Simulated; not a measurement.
Base system: Cd in the hcp (Mg type) structure (space group P6_3/mmc, No. 194; a = 3.016 Å, c = 5.822 Å).

Now apply this change: cell and atoms relaxed at a pressure of 4.5 GPa.

Levels (PAW, earlier PAW set): PBE (420 eV, without spin-orbit coupling); r2SCAN (500 eV, no spin-orbit coupling).

The geometry is relaxed with PBE.

```
Property        Value
------------  -------
PBE pressure  4.5 GPa
```

What does r2SCAN give at this geometry for the pressure?

The pressure shrinks by 2.5 GPa, from 4.5 GPa to 2.0 GPa.

Single points use the geometry relaxed with PBE. Their cutoffs differ, which shifts pressures a little. Load acts through the strain it causes; cell and atoms are relaxed under it. Whether these cells are dynamically stable was not tested.
